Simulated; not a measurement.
**Lattice constant a of TiSi2 (model structure, started from the AlB2 type, P6/mmm, No. 191, 3 atoms in the cell) at several levels of theory**

No measured value is used here. The levels ended in two different cell shapes: c is 2.518 Å with LDA and 2.539 Å with PBEsol, but 3.225 Å with r²SCAN and 3.196 Å with r²SCAN+rVV10. The jump in a between these two pairs is thus a change of structure, not the usual small shift between functionals for one structure. Whether each level also has the other shape as a minimum was not tested.

```csv
level (code),value (Å)
LDA,4.299
PBEsol,4.331
r²SCAN,3.972
r²SCAN+rVV10,3.974
```

The crystal itself was run without spin with LDA, PBEsol, r²SCAN, r²SCAN+rVV10; a magnetic state was not tried in these runs. LDA, PBEsol, r²SCAN, r²SCAN+rVV10: the run has no spin polarisation, so it can have missed a magnetic state. Cutoffs differ between the levels. The program's density-functional and Hartree–Fock values are scalar-relativistic unless marked +SOC, with PAW data made under PBE.

A model structure was made by putting elements into a prototype or built by hand; it is no filed structure, need not be a known phase, and can be a saddle point held by its symmetry.

The program is a code for electronic structure.
